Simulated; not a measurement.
Start of a relaxation of (ZnSe)17/(CdSe)3 wurtzite (0001) superlattice on CdSe (ZnSe held in this type, which need not be the stable form):

```yaml
crystal:
  lattice:
    - [4.38280, 0.00000, 0.00000]
    - [-2.19140, 3.79562, 0.00000]
    - [0.00000, 0.00000, 63.74352]
  atoms:
    - { symbol: Zn, position: [0.33333, 0.66667, 0.00000] }
    - { symbol: Se, position: [0.33333, 0.66667, 0.03679] }
    - { symbol: Zn, position: [0.66667, 0.33333, 0.04892] }
    - { symbol: Se, position: [0.66667, 0.33333, 0.08571] }
    - { symbol: Zn, position: [0.33333, 0.66667, 0.09784] }
    - { symbol: Se, position: [0.33333, 0.66667, 0.13463] }
    - { symbol: Zn, position: [0.66667, 0.33333, 0.14676] }
    - { symbol: Se, position: [0.66667, 0.33333, 0.18355] }
    - { symbol: Zn, position: [0.33333, 0.66667, 0.19568] }
    - { symbol: Se, position: [0.33333, 0.66667, 0.23247] }
    - { symbol: Zn, position: [0.66667, 0.33333, 0.24460] }
    - { symbol: Se, position: [0.66667, 0.33333, 0.28139] }
    - { symbol: Zn, position: [0.33333, 0.66667, 0.29352] }
    - { symbol: Se, position: [0.33333, 0.66667, 0.33030] }
    - { symbol: Zn, position: [0.66667, 0.33333, 0.34244] }
    - { symbol: Se, position: [0.66667, 0.33333, 0.37922] }
    - { symbol: Zn, position: [0.33333, 0.66667, 0.39136] }
    - { symbol: Se, position: [0.33333, 0.66667, 0.42814] }
    - { symbol: Zn, position: [0.66667, 0.33333, 0.44028] }
    - { symbol: Se, position: [0.66667, 0.33333, 0.47706] }
    - { symbol: Zn, position: [0.33333, 0.66667, 0.48920] }
    - { symbol: Se, position: [0.33333, 0.66667, 0.52598] }
    - { symbol: Zn, position: [0.66667, 0.33333, 0.53812] }
    - { symbol: Se, position: [0.66667, 0.33333, 0.57490] }
    - { symbol: Zn, position: [0.33333, 0.66667, 0.58704] }
    - { symbol: Se, position: [0.33333, 0.66667, 0.62382] }
    - { symbol: Zn, position: [0.66667, 0.33333, 0.63595] }
    - { symbol: Se, position: [0.66667, 0.33333, 0.67274] }
    - { symbol: Zn, position: [0.33333, 0.66667, 0.68487] }
    - { symbol: Se, position: [0.33333, 0.66667, 0.72166] }
    - { symbol: Zn, position: [0.66667, 0.33333, 0.73379] }
    - { symbol: Se, position: [0.66667, 0.33333, 0.77058] }
    - { symbol: Zn, position: [0.33333, 0.66667, 0.78271] }
    - { symbol: Se, position: [0.33333, 0.66667, 0.81950] }
    - { symbol: Cd, position: [0.66667, 0.33333, 0.83342] }
    - { symbol: Se, position: [0.66667, 0.33333, 0.87562] }
    - { symbol: Cd, position: [0.33333, 0.66667, 0.88954] }
    - { symbol: Se, position: [0.33333, 0.66667, 0.93175] }
    - { symbol: Cd, position: [0.66667, 0.33333, 0.94566] }
    - { symbol: Se, position: [0.66667, 0.33333, 0.98787] }
```

Computed with PBE (plane waves to 420 eV, PAW). Scalar-relativistic, without spin–orbit coupling. Its k-point mesh 6×6×1, Fermi–Dirac width 0.01 eV.

Held fixed: cell quantities a, b, angles; free forces relaxed under 0.02 eV/Å.

What does it relax into, and how much energy is released?

The energy falls by 0.872 eV, and the end has space group P3m1, which the start had and the run cannot lower.

```yaml
crystal:
  lattice:
    - [4.38280, 0.00000, 0.00000]
    - [-2.19140, 3.79562, 0.00000]
    - [0.00000, 0.00000, 64.80562]
  atoms:
    - { symbol: Zn, position: [0.33333, 0.66667, 0.99789] }
    - { symbol: Se, position: [0.33333, 0.66667, 0.03624] }
    - { symbol: Zn, position: [0.66667, 0.33333, 0.04693] }
    - { symbol: Se, position: [0.66667, 0.33333, 0.08530] }
    - { symbol: Zn, position: [0.33333, 0.66667, 0.09601] }
    - { symbol: Se, position: [0.33333, 0.66667, 0.13437] }
    - { symbol: Zn, position: [0.66667, 0.33333, 0.14510] }
    - { symbol: Se, position: [0.66667, 0.33333, 0.18345] }
    - { symbol: Zn, position: [0.33333, 0.66667, 0.19418] }
    - { symbol: Se, position: [0.33333, 0.66667, 0.23254] }
    - { symbol: Zn, position: [0.66667, 0.33333, 0.24326] }
    - { symbol: Se, position: [0.66667, 0.33333, 0.28161] }
    - { symbol: Zn, position: [0.33333, 0.66667, 0.29234] }
    - { symbol: Se, position: [0.33333, 0.66667, 0.33069] }
    - { symbol: Zn, position: [0.66667, 0.33333, 0.34142] }
    - { symbol: Se, position: [0.66667, 0.33333, 0.37977] }
    - { symbol: Zn, position: [0.33333, 0.66667, 0.39049] }
    - { symbol: Se, position: [0.33333, 0.66667, 0.42884] }
    - { symbol: Zn, position: [0.66667, 0.33333, 0.43957] }
    - { symbol: Se, position: [0.66667, 0.33333, 0.47792] }
    - { symbol: Zn, position: [0.33333, 0.66667, 0.48865] }
    - { symbol: Se, position: [0.33333, 0.66667, 0.52700] }
    - { symbol: Zn, position: [0.66667, 0.33333, 0.53773] }
    - { symbol: Se, position: [0.66667, 0.33333, 0.57609] }
    - { symbol: Zn, position: [0.33333, 0.66667, 0.58681] }
    - { symbol: Se, position: [0.33333, 0.66667, 0.62518] }
    - { symbol: Zn, position: [0.66667, 0.33333, 0.63590] }
    - { symbol: Se, position: [0.66667, 0.33333, 0.67427] }
    - { symbol: Zn, position: [0.33333, 0.66667, 0.68499] }
    - { symbol: Se, position: [0.33333, 0.66667, 0.72336] }
    - { symbol: Zn, position: [0.66667, 0.33333, 0.73408] }
    - { symbol: Se, position: [0.66667, 0.33333, 0.77244] }
    - { symbol: Zn, position: [0.33333, 0.66667, 0.78305] }
    - { symbol: Se, position: [0.33333, 0.66667, 0.82130] }
    - { symbol: Cd, position: [0.66667, 0.33333, 0.83517] }
    - { symbol: Se, position: [0.66667, 0.33333, 0.87641] }
    - { symbol: Cd, position: [0.33333, 0.66667, 0.89042] }
    - { symbol: Se, position: [0.33333, 0.66667, 0.93169] }
    - { symbol: Cd, position: [0.66667, 0.33333, 0.94575] }
    - { symbol: Se, position: [0.66667, 0.33333, 0.98717] }
```
